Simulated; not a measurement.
By PBEsol, the system below comes out a metal.

Crystal: Fe (Im-3m, bcc (W type), 1 atom a cell, 11.7 Å³ an atom, -15 GPa at this level); planes in its conventional cell. The ferromagnetic order is imposed.

Computed with PBEsol (plane waves, PAW).

Ballistic conductance counts the channels of both spins, as a mean over 0.1 eV about the Fermi level; spin-orbit coupling is left out.

| plane | area (Å²) | G/A (10¹⁵ S/m²) |
|---|---|---|
| (110) | 5.8 | 1.3 |
| (001) | 8.2 | ? |
| (111) | 14.2 | 1.3 |

Problem. Some entries are withheld; supply them.

Solution. 
- (001), G/A (10¹⁵ S/m²): 1.4
